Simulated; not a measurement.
MgTe: element substitutions

Take MgTe in the wurtzite structure (space group P6_3mc, No. 186) as the base.

```cif
data_Mg2Te2
_chemical_formula_sum 'Mg2 Te2'
_space_group_name_H-M_alt 'P 1'
_space_group_IT_number 1
_cell_length_a 4.56094
_cell_length_b 4.56094
_cell_length_c 7.41296
_cell_angle_alpha 90.000
_cell_angle_beta 90.000
_cell_angle_gamma 120.000
loop_
_space_group_symop_operation_xyz
  'x, y, z'
loop_
_atom_site_label
_atom_site_type_symbol
_atom_site_fract_x
_atom_site_fract_y
_atom_site_fract_z
_atom_site_occupancy
Mg1 Mg 0.66667 0.33333 0.00098 1
Mg2 Mg 0.33333 0.66667 0.50098 1
Te1 Te 0.66667 0.33333 0.62422 1
Te2 Te 0.33333 0.66667 0.12422 1
```

Each row replaces one element on all its sites; cell and atoms are relaxed.

Calculations: PBEsol, scalar-relativistic without spin-orbit coupling.

| change | band gap | c/a ratio | density |
|---|---|---|---|
| base | 2.39 eV | 1.625 | 3.78 g/cm³ |
| Mg → Lu | zero | 2.180 | 7.41 g/cm³ |
| Te → Se | 2.52 eV | [?] | 3.28 g/cm³ |
| Mg → Cd | [?] | 1.640 | 5.83 g/cm³ |

Q: Some entries are withheld; estimate them.

A: 
- Te → Se, c/a ratio: 1.607
- Mg → Cd, band gap: 0.69 eV

Spin-orbit coupling, missing from the scalar runs, can matter with Te. Whether these cells are dynamically stable was not tested. As relaxed here, LuTe is a hypothetical phase, not in the database extracts checked. For MgSe and CdTe in this form, whether it has been made was not checked. All final runs are without spin polarisation. LuTe changed shape or symmetry markedly on relaxing and may have left the parent's structure type. This is not the structure that MgSe has at room temperature and ambient pressure. This is not the structure that CdTe has at room temperature and ambient pressure.
